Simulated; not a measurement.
```
CELL_PARAMETERS angstrom
      0.00000     2.86650     2.78050
      2.86650     0.00000     2.78050
      2.86650     2.86650     0.00000
ATOMIC_POSITIONS crystal
  Zn 0.00000 0.00000 0.00000
  Se 0.25000 0.25000 0.25000
```

No spin polarisation.

Calculations: PBE (plane waves to 420 eV, PAW, scalar-relativistic without spin-orbit coupling). Γ-centred 10×10×10 mesh, Fermi–Dirac width 0.05 eV.

Predict the valence-band top at Γ, stress, electron mass and band gap.


- Valence-band top at Γ (three highest levels, from the VBM): 0.00, -0.10, -0.10 eV
- Stress (xx, yy, zz, yz, xz, xy; compression positive): (1.50, 1.50, 2.47, 0.00, 0.00, 0.00) GPa
- Electron mass: 0.095 mₑ (at Γ)
- Band gap: 1.20 eV

The cells carry an imposed strain or load. Effective masses come from finite differences of ±0.01 Å⁻¹. Whether these cells are dynamically stable was not tested. The cell was made from ZnSe in the zinc blende structure (space group F-43m, No. 216) by this change: uniaxial strain ε_zz = −3.00 %.

The program is a code for electronic structure.
